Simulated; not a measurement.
Consider the following.

```xyz
14
Lattice="3.0079 0.0000 0.0000 0.0000 3.0079 0.0000 0.0000 0.0000 27.7612" Properties=species:S:1:pos:R:3 pbc="T T T"
O      0.7520    -0.7520     7.4749
Mg     2.2559     0.7520     7.5240
O      2.2559    -2.2559     9.6305
Mg     3.7598    -0.7520     9.6223
O      3.7598    -3.7598    11.7532
Mg     5.2637    -2.2559    11.7545
O      5.2637    -5.2637    13.8806
Mg     6.7677    -3.7598    13.8806
O      6.7677    -6.7677    16.0081
Mg     8.2716    -5.2637    16.0068
O      8.2716    -8.2716    18.1308
Mg     9.7755    -6.7677    18.1390
O      9.7755    -9.7755    20.2864
Mg    11.2795    -8.2716    20.2372
```

No spin polarisation.

Level of theory: DFT with PBE, PAW potentials and a 420 eV plane-wave cutoff, scalar-relativistic without spin-orbit coupling. k-mesh 11×11×1 (Γ-centred); smearing 0.05 eV (Fermi–Dirac). The cell is a slab with vacuum along z.

Question: Predict the layer's space group, gap character and valence-band top at Γ.

Answer: The layer's space group (with vacuum) is P4/mmm (No. 123) and the gap character is direct at Γ. The valence-band top at Γ (three highest levels, from the VBM) is 0.00, 0.00, -0.07 eV.

No phonon test of stability was made. The cell was made from MgO in the rock salt structure (space group Fm-3m, No. 225) by this change: a free-standing slab of 7 layers (14 atoms, 2 a layer) is cut normal to the z axis, with 15 Å of vacuum and the in-plane cell held at bulk.
